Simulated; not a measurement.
The parent structure is ZrO2 in the fluorite structure (space group Fm-3m, No. 225; a = 5.1159 Å).

(Cell as relaxed with PBE.)

Levels (PAW): PBE (420 eV, without spin-orbit coupling); r2SCAN (500 eV, spin-orbit coupling left out).

Each level relaxes its own structure.

| base | PBE | r2SCAN |
|---|---|---|
| volume per atom | 11.16 Å³ | 10.98 Å³ |
| lattice parameter a | 5.116 Å | 5.089 Å |
| band gap | 3.32 eV | 3.89 eV |

Now apply this change: a hydrostatic pressure of 10 GPa.

| quantity | PBE | r2SCAN |
|---|---|---|
| volume per atom | 10.73 Å³ | [?] |
| valley order (the lowest conduction-band minima on the path, energy above the VBM, named in the base's zone) | Γ 3.43 eV; X along ⟨100⟩ 3.89 eV; a point along ⟨110⟩, about 0.8 Å⁻¹ from Γ 3.89 eV; L along ⟨111⟩ 4.09 eV | [?] |
| smallest direct gap | 3.89 eV | [?] |

Predict the r2SCAN column.


- volume per atom, r2SCAN: 10.60 Å³
- valley order (the lowest conduction-band minima on the path, energy above the VBM, named in the base's zone), r2SCAN: Γ 4.00 eV; a point along ⟨110⟩, about 0.8 Å⁻¹ from Γ 4.42 eV; X along ⟨100⟩ 4.43 eV; L along ⟨111⟩ 4.65 eV
- smallest direct gap, r2SCAN: 4.43 eV

PBE's volume per atom lies 0.136 Å³ above r2SCAN's (1.3 %); both put Γ lowest and L highest of the four valleys, with X and the point along ⟨110⟩ tied to about 0.01 eV, so that the order of these two means nothing; PBE's smallest direct gap lies 0.54 eV below r2SCAN's. Neither level is exact; r2SCAN is the comparison here, not a measurement.

Load acts through the strain it causes; cell and atoms are relaxed under it. No phonon test of stability was made. Competing high-pressure phases were not computed. This is not the structure that ZrO2 has at room temperature and ambient pressure.
